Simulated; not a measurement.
How the cohesive energy of Nb (model structure, from the omega type, P6/mmm, No. 191) moves with the method

No measured value is used here.

```tsv
level (code)	value (eV/atom)	cell (Å³/atom)
LDA	8.29	17.46
PBE	6.80	18.48
PBEsol	___	17.85
PBE-D3(BJ)	7.53	17.76
r²SCAN	6.24	18.36
```

### Question
What belongs in the gaps?

### Answer

- PBEsol, value (eV/atom): 7.50

The free atom's electronic state is in doubt at every level: it was started with 5 unpaired electrons, as in niobium's true ground state, but with 3 under r²SCAN, so that the r²SCAN value may rest on another atomic state than the rest. Each level is taken at its own relaxed cell. Cutoffs differ between the levels. The program's density-functional and Hartree–Fock values are scalar-relativistic unless marked +SOC, with PAW data made under PBE.

A model structure was made by putting elements into a prototype or built by hand; it is no filed structure, need not be a known phase, and can be a saddle point held by its symmetry.
